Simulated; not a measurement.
Structures of equal composition on the (111) surface of fcc Au: a pseudomorphic layer of Pd in the host's stacking; a pseudomorphic layer of Pd in the other hollow. The slabs share one bottom face, and each structure is named by its start. These are constructed structures in small cells; real faces may alloy, dewet or reconstruct in larger ones, and not all known structures of the face are among them. Slabs of six Au layers (about 12 Å) with the Pd layer on top, Fermi-Dirac smearing of 0.1 eV. Bottom of the slabs: a bare face, its two planes held. Relaxed from the named starts with such symmetry as they have, on meshes of like density; energies extrapolated to zero smearing; no spin-orbit coupling, no U. Spin-polarised runs, if any, are marked in brackets, and their order is one that fits the cell; the others ran without spin.

Level of theory: PBE (plane waves to 420 eV, PAW).

Q: Rank these by energy per 1x1 cell (lowest first), as PBE gives it.

A: a pseudomorphic layer of Pd in the host's stacking (0.000 eV), a pseudomorphic layer of Pd in the other hollow (0.024 eV)
